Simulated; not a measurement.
**Response to strain in KTaO3**

Consider KTaO3 in the cubic perovskite structure (space group Pm-3m, No. 221; a = 3.985 Å). Axes: x, y, z lie along the cube axes.

Strains are applied to the cell and the out-of-plane vector relaxes. The atoms stay on their centrosymmetric sites (space group P4/mmm), so polar displacements, which tension can favour and which would change the gap, are left out.

Computed with PBEsol, without spin-orbit coupling.

Candidates:
(a) biaxial strain +0.60 %, plane normal [001], relaxed out of plane
(b) biaxial strain +2.40 %, plane normal [001], relaxed out of plane
(c) biaxial strain +1.20 %, plane normal [001], relaxed out of plane
(d) biaxial strain +3.00 %, plane normal [001], relaxed out of plane
(e) biaxial strain +1.80 %, plane normal [001], relaxed out of plane

Base values:

```
Property   Result
--------  -------
Band gap  2.14 eV
```

**Question.** Order them by band gap, highest first.

**Answer.** (a) biaxial strain +0.60 %, plane normal [001], relaxed out of plane (2.10 eV), (c) biaxial strain +1.20 %, plane normal [001], relaxed out of plane (2.06 eV), (e) biaxial strain +1.80 %, plane normal [001], relaxed out of plane (2.03 eV), (b) biaxial strain +2.40 %, plane normal [001], relaxed out of plane (1.99 eV), (d) biaxial strain +3.00 %, plane normal [001], relaxed out of plane (1.96 eV)

With Ta present, leaving out spin-orbit coupling can change the band edges. Stability against distortions was not tested.
